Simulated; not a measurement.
System: MgF2 (Pa-3, No. 205, 12 atoms in the cell; start mp-1746; a measured phase of this formula has another space group). Method: HSE06 (PAW).

Numerical settings: plane-wave cutoff 460 eV, 4×4×4 k mesh, Fermi–Dirac smearing 0.01 eV, scalar-relativistic PAW data made under PBE.

Cell (relaxed with PBEsol):

```cif
data_F8Mg4
_chemical_formula_sum 'Mg4 F8'
_space_group_name_H-M_alt 'P 1'
_space_group_IT_number 1
_cell_length_a 4.95364
_cell_length_b 4.95364
_cell_length_c 4.95364
_cell_angle_alpha 90.000
_cell_angle_beta 90.000
_cell_angle_gamma 90.000
loop_
_space_group_symop_operation_xyz
  'x, y, z'
loop_
_atom_site_label
_atom_site_type_symbol
_atom_site_fract_x
_atom_site_fract_y
_atom_site_fract_z
_atom_site_occupancy
Mg1 Mg 0.00000 0.50000 0.50000 1
Mg2 Mg 0.50000 0.50000 0.00000 1
Mg3 Mg 0.50000 0.00000 0.50000 1
Mg4 Mg 0.00000 0.00000 0.00000 1
F1 F 0.34007 0.15993 0.84007 1
F2 F 0.65993 0.84007 0.15993 1
F3 F 0.15993 0.84007 0.34007 1
F4 F 0.84007 0.15993 0.65993 1
F5 F 0.84007 0.34007 0.15993 1
F6 F 0.15993 0.65993 0.84007 1
F7 F 0.65993 0.65993 0.65993 1
F8 F 0.34007 0.34007 0.34007 1
```

**Question.** Give the computed band gap.

**Answer.** 
* **band gap**: 9.31 eV (on the SCF k mesh) (direct)

The computed numbers hold no vibrational or temperature effects.

It cost roughly 70 core-seconds of CPU time.

A start named mp-… is a Materials Project structure, which need not be a measured phase.
